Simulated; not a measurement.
The parent structure is PbI₂ in the CdI2 type structure (space group P-3m1, No. 164; a = 4.560 Å, c = 7.054 Å). Axes: x lies along a and z along c of the hexagonal cell.

All numbers come from plane-wave PAW DFT at the r2SCAN+rVV10 level (unnamed code 500 eV), no spin-orbit coupling.

Before the change:

| Quantity | Value |
|---|---|
| Volume per atom | 42.34 Å³ |
| Hole mass | 0.61 mₑ along k, 1.0 mₑ across (at A) |

Modification: biaxial strain −4.40 %, plane normal [001], relaxed out of plane (Cartesian); in-plane vectors clamped, the third vector and the atoms free.

Q: Predict the new in-plane stress, volume per atom and hole mass.

A: The mean in-plane stress (compression positive) comes out as +1.5 GPa; the volume per atom falls by 2.06 Å³ to 40.28 Å³; the hole mass becomes 0.38 mₑ along k, 1.2 mₑ across (at A) (base: 0.61 mₑ along k, 1.0 mₑ across (at A)).

Spin-orbit coupling, missing from the scalar runs, can matter with I and Pb. The levels and masses belong to the bands next to the band gap. Effective masses come from finite differences of ±0.01 Å⁻¹. Along k means along the line from Γ to the band edge. Whether these cells are dynamically stable was not tested.
